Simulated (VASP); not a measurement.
## CaF2: energy against volume

CaF2 (fluorite, Fm-3m, 13.987 Å³/atom and stress up to 0.12 GPa in the relaxed cell, cube axes along x, y and z) under an equal strain ε along all three axes. PBE in VASP (plane waves, PAW), 600 eV, 10×10×10 Γ-centred mesh, Gaussian smearing 0.05 eV; ions are relaxed, or left where forces stay under 0.02 eV/Å, within the symmetry of each cell.

Here V stands for volume and E for E less E0.

| volume (Å³/atom) | E less E0 (meV/atom) | pressure (GPa) |
|---|---|---|
| 13.1645 | 14.85 | 5.31 |
| 13.3670 | 8.53 | 3.81 |
| 13.5716 | 3.99 | 2.40 |
| 13.7783 | 1.17 | 1.10 |
| 13.9871 | 0.00 | -0.12 |
| 14.1979 | 0.36 | -1.25 |
| 14.4109 | 2.18 | -2.31 |
| 14.6260 | 5.41 | -3.29 |
| 14.8432 | 9.92 | -4.20 |
| 15.2840 | ? | ? |

Fit E of the 9 rows that show it with the third-order Birch-Murnaghan form, a cubic in V^(-2/3). With u = V^(-2/3) - 0.172, the rows have u = 0.007362, 0.005546, 0.003757, 0.001995, 0.000259, -0.001450, -0.003135, -0.004795, -0.006430. Least squares gives E = -0.045 + 95.74·u + 258773·u² + 426435·u³. Residuals (row less fit): -0.005, 0.012, 0.000, -0.009, 0.003, 0.001, -0.005, 0.011, -0.005; standard error 0.009 (degrees of freedom: 5). Its minimum lies at u = -0.000185, so V0 = (0.171815)^(-3/2) = 14.04. There d²E/du² = 517100 and d³E/du³ = 2559000, so B0 = (4/9) × 14.04^(-7/3) × 517100 × 0.160218 = 77.4 GPa (the last factor turns the table's units into GPa), and B0' = 4 + (2/3) × 0.171815 × (2559000)/517100 = 4.6. B0' rests on the cubic coefficient alone and has a standard error of 0.1 from these residuals.

Task: Estimate the missing E (V = 15.2840); what did the run itself give?

Result: u = -0.009629, so E = -0.045 + 95.74 × (-0.009629) + 258773 × (-0.009629)² + 426435 × (-0.009629)³ = 22.645 meV/atom. The calculation gives 22.71 meV/atom, 0.065 meV/atom above the prediction (0.3 % of the range of E in the table). The row lies outside the fitted rows, so this is an extrapolation. From the scatter of the fitted rows alone, a prediction at this place has a standard error of 0.038 meV/atom, so the miss is 1.7 times that.

Other structures, which can take over under pressure, weren't tried. The same form fitted to the pressure column gives B0' = 4.5; series where the two differ by over 0.4 aren't shown. Rows are the converged runs of the series near zero and its far end, less any whose ions stayed unrelaxed beside relaxed ones; series whose fitted rows scatter by over a few per cent of the range, as at a crossing or softening among them, aren't shown in this form.
